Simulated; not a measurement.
The starting structures come from a database of crystals and need not be the phases stable at ambient conditions.

By PBEsol, the system below comes out a metal.

A figure of merit of an interconnect metal is its ballistic conductance per area.

Consider the following.

```yaml
crystal:
  lattice:
    - [4.13743, 0.00000, 0.00000]
    - [0.00000, 4.13743, 0.00000]
    - [2.06872, -2.06872, 4.42729]
  atoms:
    - { symbol: Ti, position: [0.01817, 0.48183, 0.96366] }
    - { symbol: Ti, position: [0.76817, 0.23183, 0.46366] }
    - { symbol: Ti, position: [0.23183, 0.76817, 0.53634] }
    - { symbol: Ti, position: [0.48183, 0.01817, 0.03634] }
    - { symbol: N, position: [0.25000, 0.25000, 0.50000] }
    - { symbol: N, position: [0.00000, 0.00000, 0.00000] }
```

The cell is taken as given; by PBEsol it stands under a pressure of -5.2 GPa.

The current flows along the normal of the first two printed cell vectors, the (001) plane of the conventional cell. No spin-orbit coupling; the value is a mean over 0.1 eV about the Fermi level.

Problem. Estimate the ballistic conductance per area that the program with PBEsol returns for this system.

Solution. 0.35 × 10¹⁵ S/m² for both spins.
